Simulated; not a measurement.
Base system: InAgTe2 in the chalcopyrite structure (space group I-42d, No. 122; a = 6.354 Å, c = 12.637 Å). Axes: x, y, z lie along a, b, c of the conventional cell.

Level of theory: LDA, PAW, cutoff 420 eV, scalar-relativistic without spin-orbit coupling.

For the base:

The valley order comes out as Γ 0.04 eV; X (0, 0, 1/2) 0.80 eV; M (1/2, 1/2, 1/2) 1.43 eV and the shortest interatomic distance is 2.709 Å. The pressure comes out as 0.0 GPa.

Now apply this change: uniaxial strain ε_xx = +1.50 %, all other strain components held at zero, atoms relaxed at fixed cell.

**Question.** What does the calculation give for the valley order after the change?

**Answer.** The valley order (the lowest conduction-band minima on the path, energy above the VBM, named in the base's zone) becomes Γ 0.01 eV; X (1/2, 1/2, 0) 0.79 eV; M (1/2, 1/2, 1/2) 1.40 eV (base: Γ 0.04 eV; X (0, 0, 1/2) 0.80 eV; M (1/2, 1/2, 1/2) 1.43 eV). The k-points are in units of the primitive cell's reciprocal vectors; the two X points are equivalent by symmetry in the unstrained crystal, so the valley has not moved.

**Question.** What happens to the energy relative to the base?

**Answer.** The energy grows by 1.4 meV/atom.

**Question.** Estimate the effect on the shortest interatomic distance.

**Answer.** The shortest interatomic distance goes up by 0.015 Å (2.709 Å → 2.724 Å).

**Question.** What does the calculation give for the pressure after the change?

**Answer.** The pressure (mean of the normal stresses, compression positive) goes from zero to -0.7 GPa.

With Te present, leaving out spin-orbit coupling can change the band edges. No phonon test of stability was made. All final runs are without spin polarisation. The gaps at Γ, before and after the strain, are smaller than the smearing width of 0.05 eV, and LDA generally underestimates gaps.
